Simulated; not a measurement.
**MgS under a change: biaxial strain −2.00 %, plane normal [001], relaxed out of plane**

Consider MgS in the rock salt structure (space group Fm-3m, No. 225; a = 5.182 Å). Axes: x, y, z lie along the cube axes.

Modification: biaxial strain −2.00 %, plane normal [001], relaxed out of plane (Cartesian); in-plane vectors clamped, the third vector and the atoms free.

Computed with an electronic-structure code, PBEsol, PAW, cutoff 420 eV, no spin-orbit coupling. Γ-centred 11×11×11 mesh, Fermi–Dirac width 0.05 eV.

```json
[
 {"quantity": "space group", "base": "Fm-3m (No. 225)", "changed": "I4/mmm (No. 139)", "shift": "–"},
 {"quantity": "shortest interatomic distance", "base": "2.591 Å", "changed": "2.539 Å", "shift": "-0.052 Å"},
 {"quantity": "energy relative to the base (free energy F)", "base": "0 meV/atom", "changed": "+8.1 meV/atom", "shift": "+8.1 meV/atom"},
 {"quantity": "pressure (mean of the normal stresses, compression positive)", "base": "0.00 GPa", "changed": "2.61 GPa", "shift": "+2.61 GPa"},
 {"quantity": "band gap", "base": "2.73 eV", "changed": "2.65 eV", "shift": "-0.08 eV"},
 {"quantity": "gap character", "base": "–", "changed": "indirect, Γ → X", "shift": "–"},
 {"quantity": "smallest direct gap", "base": "3.69 eV", "changed": "3.84 eV", "shift": "+0.15 eV"},
 {"quantity": "electron mass", "base": "0.53 mₑ along k, 0.29 mₑ across (at X)", "changed": "0.52 mₑ along k, 0.30 mₑ across (at X)", "shift": "–"},
 {"quantity": "hole mass", "base": "–", "changed": "0.24 mₑ out of plane, 0.92 mₑ in plane (at Γ)", "shift": "–"},
 {"quantity": "valence-band top at Γ (three highest levels, from the VBM)", "base": "0.00, 0.00, 0.00 eV", "changed": "0.00, -0.13, -0.13 eV", "shift": "–"},
 {"quantity": "valley order (the lowest conduction-band minima on the path, energy above the VBM, named in the base's zone)", "base": "X along ⟨100⟩ 2.73 eV; Γ 3.69 eV", "changed": "X along [100] 2.65 eV; X along [001] 2.83 eV; Γ 3.84 eV", "shift": "–"},
 {"quantity": "out-of-plane strain", "base": "–", "changed": "+1.11 %", "shift": "–"},
 {"quantity": "ratio −ε⊥/ε∥", "base": "–", "changed": "0.55", "shift": "–"},
 {"quantity": "mean in-plane stress (compression positive)", "base": "–", "changed": "+3.9 GPa", "shift": "–"}
]
```

Effective masses come from finite differences of ±0.01 Å⁻¹. Along k means along the line from Γ to the band edge. No phonon test of stability was made. k-point labels follow each cell's own Brillouin zone.
